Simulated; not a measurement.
Structures of equal composition on the (115) surface of silicon: 2 pairs of surface atoms bonded, C on one of 6 surface atoms, Cl on every dangling bond; 2 pairs of surface atoms bonded, C on one of 6 atoms under the surface, Cl on every dangling bond. C takes the place of one Si atom in a cell that spans two 1x1 cells, so an energy per 1x1 cell is half of that per C atom. The slabs share one bottom face, and each structure is named by its start. These are constructed structures in small cells; real faces may alloy, dewet or reconstruct in larger ones, and not all known structures of the face are among them. Slabs of about 16 Å, Fermi-Dirac smearing of 0.025 eV. Bottom of the slabs: built like the top, H on every dangling bond, free. Relaxed from the named starts with such symmetry as they have, on meshes of like density; energies extrapolated to zero smearing; spin only where a row says so; no spin-orbit coupling, no U. Brackets mark spin-polarised runs, whose order is one that fits the cell. Where a second, spin-polarised start was run, the lower counts.

The numbers are results of PBE (plane waves to 420 eV, PAW), not measurements.

Task: Rank these by energy per 1x1 cell (lowest first), as PBE gives it.

Result: 2 pairs of surface atoms bonded, C on one of 6 atoms under the surface, Cl on every dangling bond (0.000 eV, gap 1.04 eV on the mesh), 2 pairs of surface atoms bonded, C on one of 6 surface atoms, Cl on every dangling bond (0.280 eV, gap 1.19 eV on the mesh)
